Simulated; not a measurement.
A structure of alpha-tellurene on alpha-tellurene off equilibrium:

```
CELL_PARAMETERS angstrom
      4.15842     0.00000     0.00000
     -2.07921     3.60130     0.00000
      0.00000     0.00000    28.65400
ATOMIC_POSITIONS crystal
  Te 0.66667 0.33333 0.31409
  Te 0.00000 0.00000 0.37825
  Te 0.33333 0.66667 0.44241
  Te 0.83333 0.33333 0.55758
  Te 0.16667 0.00000 0.62174
  Te 0.50000 0.66667 0.68589
```

All values below come from PBE+D3(BJ) (plane waves to 420 eV, PAW). Scalar-relativistic, without spin–orbit coupling. Its k-point mesh 9×9×1, Fermi–Dirac width 0.01 eV. A dipole correction is on.

Question: What forces act on the atoms (eV/Å, in the order given)?

Answer: 
```json
[
 {"atom": "Te1", "Fx": "0.044", "Fy": "0.012", "Fz": "0.047"},
 {"atom": "Te2", "Fx": "-0.050", "Fy": "-0.009", "Fz": "-0.034"},
 {"atom": "Te3", "Fx": "0.045", "Fy": "0.020", "Fz": "0.132"},
 {"atom": "Te4", "Fx": "-0.045", "Fy": "-0.020", "Fz": "-0.132"},
 {"atom": "Te5", "Fx": "0.050", "Fy": "0.009", "Fz": "0.034"},
 {"atom": "Te6", "Fx": "-0.044", "Fy": "-0.012", "Fz": "-0.047"}
]
```
